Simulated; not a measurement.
This concerns the formation energy of CsC16 (P3m1) from the elements. Reaction: Cs (bcc) + 16 C (graphite) → CsC16 (P3m1). The sign is products less reactants. The value is per atom of the solid.

CsC16 (P3m1), 17 atoms in the cell; this is a hypothetical cell made by putting Cs into every second gap of graphite with the sheets' shifted stacking kept, so that Cs faces a ring centre of one sheet and an atom of the other (in real intercalation compounds the sheets on both sides of the metal line up, with ring centres facing it), k-point mesh 8×8×4 on the run's own vectors.
```xyz
17
Lattice="4.9457 0.0000 0.0000 -2.4729 4.2831 0.0000 0.0000 0.0000 9.4537" Properties=species:S:1:pos:R:3 pbc="T T T"
C     -1.2365     3.5693     1.6889
C     -1.2362     3.5691     7.7707
C      1.2364     0.7138     1.6890
C      0.0000     4.2832     7.7599
C      0.0000     1.4276     1.6889
C      0.0000     1.4280     7.7707
C      0.0000     2.8554     1.7055
C      1.2365     2.1415     7.7599
C      1.2365     3.5693     1.6889
C      1.2362     3.5691     7.7707
C      3.7093     0.7138     1.6890
C      0.0000     0.0000     7.7926
C      2.4729     1.4277     1.7047
C      2.4729     1.4277     7.7609
C      2.4729     2.8555     1.6890
C     -1.2365     2.1415     7.7599
Cs     0.0000     0.0000     4.6669
```

Cs (bcc, Im-3m), 1 atom in the cell, k-point mesh 14×14×14 on the run's own vectors. Conventional cell: a = b = c = 6.0402 Å, α = β = γ = 90.00°.

C (graphite, P6₃/mmc), 4 atoms in the cell, k-point mesh 18×18×6 on the run's own vectors. Conventional cell: a = b = 2.4650 Å, c = 6.7419 Å, α = β = 90.00°, γ = 120.00°.

Computed with an electronic-structure code (plane waves, PAW), the program's default PAW set, cutoff 420 eV, 500 eV for r2SCAN. The structures are at rest with PBE+D3(BJ); other levels are single points on them. Neutral cells; Fermi-Dirac smearing of at most 0.10 eV in the solids, energies taken to zero width. The lattices are those relaxed with PBE+D3(BJ), so at other levels the solids can be strained, which adds to the spread. Larger cells are relaxed on a coarser mesh till forces fall under 0.03 eV/Å, which some starts already meet. A dispersion term (D3(BJ), or D4 for r2SCAN) was computed beside these levels and is taken off wherever the name lacks it. Nuclei at rest; no vibrational terms. No structure search was made; lower ones may exist. The runs are scalar-relativistic, without spin-orbit coupling.

Q: What value does r2SCAN+D4 give?

A: -0.03 eV/atom, for Cs (bcc) + 16 C (graphite) → CsC16 (P3m1).

Q: How does the value move with the functional?

A: 
```tsv
Level	value (eV/atom)	less r2SCAN+D4
PBE+D3(BJ)	-0.01	0.02
r2SCAN	-0.04	-0.01
```

The levels shown span 0.03 eV/atom, from r2SCAN (-0.04) to PBE+D3(BJ) (-0.01).

The program is a first-principles code.
